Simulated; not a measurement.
A relaxed cell of amorphous Hf12Al32O72 (5.03 g/cm³) is scaled in volume and its atoms relax again. All values below come from PBE, scalar-relativistic without spin-orbit coupling (plane waves to 420 eV, PAW). Sampling: the zone centre alone; Fermi-Dirac width 0.02 eV; no spin polarisation.

Preparation: random packing, a CHGNet melt and quench, and a DFT relaxation. O atoms were pushed apart under 1.9 Å during the dynamics, to hinder bonds among them. The hot cell started wider than the set density and was brought back towards it in steps. It is the lowest in DFT energy of 4 quenches. It is a model cell: composition and starting density were chosen by hand, and all elements were melted together. No dispersion term was used. A short ab initio anneal came between quench and relaxation. Its density started from a set value of 5.16 and ended at 5.03 g/cm³. The simulated quench (nominally 150 K/ps over its main leg) is rapid and tends to freeze in more defects than a deposited or slowly cooled glass has. One small periodic cell is one sample of the glass; other quenches scatter about these values. Volume and shape were free in the relaxation.

Cut-offs for bonds: Hf-Hf 3.34 Å, Hf-Al 3.00 Å, Hf-O 2.64 Å, Al-Al 2.66 Å, Al-O 2.36 Å, O-O 1.58 Å. Two cations that share two anions don't count as bonded, nor two that share one unless they lie closer than Hf-Hf 3.25 Å, Hf-Al 2.92 Å, Al-Al 2.59 Å.

Unscaled, the mean coordination (metal atoms count anions alone where O, N, F or Cl are present) is Hf 6.17, Al 4.62, O 3.08.

Q: Give density, energy change, pressure and coordination after each scaling.

A: 
| volume change | density (g/cm3) | energy change (meV/atom) | pressure (GPa) | coordination Hf | coordination Al | coordination O |
|---|---|---|---|---|---|---|
| -9 % | 5.53 | +35 | 10.5 | 6.50 | 4.81 | 3.22 |
| -3 % | 5.19 | +4 | 3.6 | 6.17 | 4.62 | 3.08 |
